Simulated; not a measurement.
**Ag2O: pressure series**

Take Ag2O (space group Pn-3m, No. 224; a = 4.812 Å) as the base.

Cell and atoms are relaxed at each pressure.

Computed with PBE/PAW, no SOC.

Notes on the quantities. enthalpy: H = E + PV relative to the base's energy.

| change | lattice parameter a | enthalpy |
|---|---|---|
| base | 481.2 pm | – |
| pressure −2 GPa | 486.2 pm | -0.24 eV/atom |
| pressure −1 GPa | 483.6 pm | -0.12 eV/atom |
| pressure 0.9 GPa | 479.2 pm | +0.10 eV/atom |
| pressure 2.1 GPa | 476.8 pm | +0.24 eV/atom |
| pressure 4.5 GPa | 472.4 pm | +0.51 eV/atom |
| pressure 9 GPa | 465.6 pm | +0.99 eV/atom |
| pressure 15 GPa | 458.3 pm | +1.60 eV/atom |
| pressure 22.5 GPa | 451.1 pm | +2.34 eV/atom |
| pressure 30 GPa | 445.2 pm | +3.04 eV/atom |

A case with no gap was solved on a k-mesh chosen for an insulator, which is coarse for it. Load acts through the strain it causes; cell and atoms are relaxed under it. Whether these cells are dynamically stable was not tested. Competing high-pressure phases were not computed. No Hubbard U is applied, and correlation can decide whether such a compound is a metal. The final runs are not spin-polarised.
